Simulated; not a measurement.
A structure of CaF2-ML on CaF2-ML on CaF2-ML (facing atoms over hollows or bridges; CaF2-ML a predicted or substrate-bound sheet, here free) off equilibrium:

```
CELL_PARAMETERS angstrom
      3.59184     0.00000     0.00000
     -1.79592     3.11062     0.00000
      0.00000     0.00000    29.90000
ATOMIC_POSITIONS crystal
  F  0.66667 0.33333 0.30100
  Ca 0.00000 0.00000 0.33278
  F  0.33333 0.66667 0.36455
  F  0.66667 0.33333 0.46823
  Ca 0.33333 0.66667 0.50000
  F  0.00000 0.00000 0.53177
  F  0.66667 0.33333 0.63545
  Ca 0.00000 0.00000 0.66722
  F  0.33333 0.66667 0.69900
```

Calculation: PBE+D3(BJ) (plane waves to 420 eV, PAW). Spin–orbit coupling is left out. Its k-point mesh 9×9×1, Fermi–Dirac width 0.01 eV. A dipole correction is on.

**Question.** What forces act on the atoms (eV/Å, in the order given)?

**Answer.** 
```tsv
atom	Fx	Fy	Fz
F1	0.000	0.000	-0.076
Ca2	0.000	0.000	0.063
F3	0.000	0.000	0.117
F4	0.000	0.000	-0.099
Ca5	0.000	0.000	-0.014
F6	0.000	0.000	0.113
F7	0.000	0.000	-0.101
Ca8	0.000	0.000	-0.077
F9	0.000	0.000	0.075
```
